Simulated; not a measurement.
**A computed series for Ta: response to strain**

Start from Ta in the bcc (W type) structure (space group Im-3m, No. 229; relaxed with 0.1 eV smearing).

```
CELL_PARAMETERS angstrom
     -1.66023     1.66023     1.66023
      1.66023    -1.66023     1.66023
      1.66023     1.66023    -1.66023
ATOMIC_POSITIONS crystal
  Ta 0.00000 0.00000 0.00000
```

Cartesian axes are those of the cell as printed.

Strains are applied to the cell and any free atomic positions relax; under biaxial strain the out-of-plane vector relaxes too.

All numbers come from PBE (PAW, no spin-orbit coupling).

| change | shortest interatomic distance | ratio −ε⊥/ε∥ |
|---|---|---|
| base | 2.876 Å | – |
| biaxial strain −3.00 %, plane normal [001], relaxed out of plane | 2.857 Å | 1.30 |
| biaxial strain −2.00 %, plane normal [001], relaxed out of plane | ___ | 1.26 |
| biaxial strain −1.50 %, plane normal [001], relaxed out of plane | 2.865 Å | 1.25 |
| biaxial strain −0.50 %, plane normal [001], relaxed out of plane | 2.872 Å | – |
| biaxial strain +0.50 %, plane normal [001], relaxed out of plane | 2.879 Å | – |
| biaxial strain +1.50 %, plane normal [001], relaxed out of plane | 2.887 Å | 1.20 |
| biaxial strain +2.00 %, plane normal [001], relaxed out of plane | 2.892 Å | 1.20 |
| biaxial strain +2.50 %, plane normal [001], relaxed out of plane | ___ | ___ |
| biaxial strain +3.00 %, plane normal [001], relaxed out of plane | 2.899 Å | 1.22 |

Task: Some entries are withheld; estimate them.

Result: 
- biaxial strain −2.00 %, plane normal [001], relaxed out of plane, shortest interatomic distance: 2.862 Å
- biaxial strain +2.50 %, plane normal [001], relaxed out of plane, shortest interatomic distance: 2.896 Å
- biaxial strain +2.50 %, plane normal [001], relaxed out of plane, ratio −ε⊥/ε∥: 1.21

Stability against distortions was not tested. The final runs are not spin-polarised.
